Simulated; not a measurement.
Starting geometry of a relaxation of a model of amorphous IGZO (In9Ga9Zn9O36), as a machine-learned potential (CHGNet) left it. It is a model cell: composition and starting density were chosen by hand, and all elements were melted together.

```
GaInZnO4
1.0
    9.52435     0.00000     0.00000
    0.00000     9.52435     0.00000
    0.00000     0.00000     9.52435
In Ga Zn O
9 9 9 36
Cartesian
  8.37175   3.40867   2.41251
  4.53636   6.85875   5.20121
  7.73675   5.30512   5.28550
  4.72798   1.11284   7.05349
  0.25205   7.99219   0.10708
  0.11730   7.15061   3.29224
  1.52550   5.66604   6.48613
  2.49909   3.00062   4.29339
  3.36946   5.87807   2.34342
  1.32667   2.25162   7.47007
  5.16463   4.67146   7.31128
  2.96254   0.46645   0.23781
  5.89381   3.12832   4.30136
  5.01435   8.12893   1.79165
  7.63403   1.06744   8.76705
  5.67431   1.75698   1.31915
  0.97320   0.88596   2.69518
  8.18249   4.25829   8.34229
  7.31952   8.37701   6.78373
  8.35789   1.63402   5.87749
  1.13856   5.07582   0.30885
  7.10860   5.99722   0.85814
  1.81734   9.12516   5.64648
  3.36761   3.30474   9.38924
  4.22011   0.20691   4.07600
  3.36798   6.80767   8.80337
  7.72266   9.39466   2.27496
  8.19774   7.62641   1.47016
  1.40845   3.30728   8.97718
  6.53318   5.16288   8.46289
  0.58391   0.97437   6.33283
  5.71635   4.64239   5.47650
  3.75207   1.86739   1.20290
  1.73736   3.59279   6.13722
  7.75395   2.98773   4.60166
  9.22357   9.28297   3.47955
  1.28786   0.12217   1.00809
  8.44244   2.50117   7.88163
  2.33884   0.85971   3.95105
  8.61896   4.67346   0.60762
  3.22570   5.03731   4.19177
  6.74510   0.68775   6.51238
  2.74127   0.94512   7.98750
  5.74570   0.16445   2.50770
  5.80672   1.03023   9.08717
  0.83125   2.75176   2.79351
  8.34756   8.90423   8.34513
  4.51366   2.07656   4.87246
  4.41986   3.10765   7.74029
  1.37129   6.59786   1.70890
  3.90880   8.37409   0.31105
  1.19213   7.27085   5.15968
  7.84361   1.54148   1.17371
  5.51657   6.38663   1.80785
  1.37897   6.69246   8.41981
  3.90689   8.87790   5.89749
  8.95679   5.22603   6.93909
  8.49818   5.38289   3.39161
  3.30772   5.16159   0.41720
  3.91014   7.80030   3.33606
  6.10560   3.25235   2.42849
  6.65495   7.14874   5.54166
  3.80667   6.00485   7.02947
```

Computed with PBE, scalar-relativistic without spin-orbit coupling (plane waves to 420 eV, PAW). Sampling: the zone centre alone; Fermi-Dirac width 0.02 eV; no spin polarisation. The cell may change its volume and shape.

Cut-offs for bonds: In-In 3.12 Å, In-Ga 2.90 Å, In-Zn 2.90 Å, In-O 2.66 Å, Ga-Ga 2.68 Å, Ga-Zn 2.68 Å, Ga-O 2.34 Å, Zn-Zn 2.68 Å, Zn-O 2.52 Å, O-O 1.58 Å. Two cations that share two anions don't count as bonded, nor two that share one unless they lie closer than In-In 3.04 Å, In-Ga 2.82 Å, In-Zn 2.82 Å, Ga-Ga 2.61 Å, Ga-Zn 2.61 Å, Zn-Zn 2.61 Å.

Question: What does the relaxation do?

Answer: The energy falls by 14 meV/atom in 14 steps, and the largest force component goes from 0.31 to 0.020 eV/Å. The run converged. The volume changes by +0.9 %, to 872.0 Å³ (the energy change holds a step of up to some meV/atom where a fresh plane-wave basis is taken at the new cell). Stress components of up to 0.0 GPa stay. Mean coordination at one set of cut-offs (metal atoms count anions alone where O, N, F or Cl are present): In 5.33 to 5.22, Ga 4.11 to 4.33, Zn 4.11 to 4.11, O 3.39 to 3.42.

Question: Which 6 atoms move most, and how (Å, apart from the cell's own change and a common shift)?

Answer: 
```csv
atom,dx,dy,dz
O41,0.40,-0.83,-0.56
Ga13,-0.46,0.28,-0.15
In2,0.23,0.27,0.24
O35,-0.33,0.14,0.03
O31,0.02,0.24,-0.26
O32,-0.16,0.28,-0.02
```
